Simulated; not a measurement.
Start of a relaxation of (Zn,Be)Se alloy cell BeZn3Se4 (zinc blende start), prepared with a machine-learned potential:

```
CELL_PARAMETERS angstrom
     -0.00050     5.60035     5.60184
      5.60035    -0.00050     5.60184
      5.59985     5.59985     0.00000
ATOMIC_POSITIONS crystal
  Zn 0.99978 0.99978 0.99612
  Zn 0.99978 0.99978 0.50432
  Zn 0.00239 0.50239 0.99761
  Be 0.00067 0.50067 0.49933
  Zn 0.50239 0.00239 0.99761
  Be 0.50067 0.00067 0.49933
  Zn 0.49978 0.49978 0.99612
  Zn 0.49978 0.49978 0.50432
  Se 0.12419 0.12419 0.12581
  Se 0.14068 0.14068 0.60932
  Se 0.11626 0.61626 0.15241
  Se 0.11626 0.61626 0.61507
  Se 0.61626 0.11626 0.15241
  Se 0.61626 0.11626 0.61507
  Se 0.62419 0.62419 0.12581
  Se 0.64068 0.64068 0.60932
```

Level of theory: PBE (plane waves to 420 eV, PAW). Scalar-relativistic, without spin–orbit coupling. Its k-point mesh 4×4×4, Fermi–Dirac width 0.01 eV.

Held fixed: nothing of the cell; free forces relaxed under 0.03 eV/Å.

Q: What does it relax into, and how much energy is released?

A: The energy falls by 0.050 eV, and the end has space group Amm2, which the start had and the run cannot lower.

```
CELL_PARAMETERS angstrom
      0.00118     5.59277     5.60964
      5.59277     0.00118     5.60964
      5.59395     5.59395     0.00000
ATOMIC_POSITIONS crystal
  Zn 0.99978 0.99978 0.99816
  Zn 0.99978 0.99978 0.50227
  Zn 0.00108 0.50108 0.99892
  Be 0.00086 0.50086 0.49914
  Zn 0.50108 0.00108 0.99892
  Be 0.50086 0.00086 0.49914
  Zn 0.49978 0.49978 0.99816
  Zn 0.49978 0.49978 0.50227
  Se 0.12497 0.12497 0.12503
  Se 0.13784 0.13784 0.61216
  Se 0.11784 0.61784 0.14622
  Se 0.11784 0.61784 0.61810
  Se 0.61784 0.11784 0.14622
  Se 0.61784 0.11784 0.61810
  Se 0.62497 0.62497 0.12503
  Se 0.63784 0.63784 0.61216
```
